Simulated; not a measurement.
Effective masses and thermopower of ZnSe under load (space group Imm2)

Data:

```yaml
crystal:
  lattice:
    - [0.03698, 2.85454, 2.77143]
    - [2.85454, 0.03698, 2.77143]
    - [2.89152, 2.89152, 0.00000]
  atoms:
    - { symbol: Zn, position: [0.99776, 0.99776, 0.00224] }
    - { symbol: Se, position: [0.75224, 0.75224, 0.74776] }
```

Level of theory: PBEsol with spin-orbit coupling, rigid bands (plane waves, PAW). Condition of this run: uniaxial stress along [110] of -2 GPa (compression positive) (the target of the relaxation). How the cell was made: cell and atoms relaxed with PBEsol, then loaded as said.

```
Property                                                                                                                                                              Value
---------------------------------------------------------------------------------------------------------------------------------------  ----------------------------------
band gap                                                                                                                                                            1.01 eV
electron conductivity mass (300 K, dilute)                                                                                               0.099 (x), 0.099 (y), 0.096 (z) mₑ
hole conductivity mass (300 K, dilute)                                                                                                      0.59 (x), 0.59 (y), 0.48 (z) mₑ
effective density of states N_c (300 K)                                                                                                                         7.2e17 cm⁻³
effective density of states N_v (300 K)                                                                                                                         8.6e18 cm⁻³
density-of-states mass, electrons                                                                                                                                  0.094 mₑ
density-of-states mass, holes                                                                                                                                       0.49 mₑ
Seebeck coefficient, n-type 1e19 cm⁻³, 300 K                                                                                                                       -63 μV/K
Seebeck coefficient, p-type 1e19 cm⁻³, 300 K                                                                                                                       252 μV/K
best p-type power factor at 300 K for τ = 10 fs (best axis; densities from 1e16 to 1e21 cm⁻³ tried, whether or not they can be reached)         6.7 μW/(cm·K²) at 3e20 cm⁻³
```

Rigid bands; masses and Seebeck coefficients take one relaxation time τ for all states and one kind of carrier; polarons and phonon drag are left out. The axes x, y and z are Cartesian. Under this load the principal axes in the xy plane are [110] and [1-10], between which the hole conductivity differs strongly; the equal x and y masses reflect only its mean.

This is ordinary zinc-blende ZnSe (space group No. 216 when unloaded); the tension along [110] lowers its symmetry to Imm2.
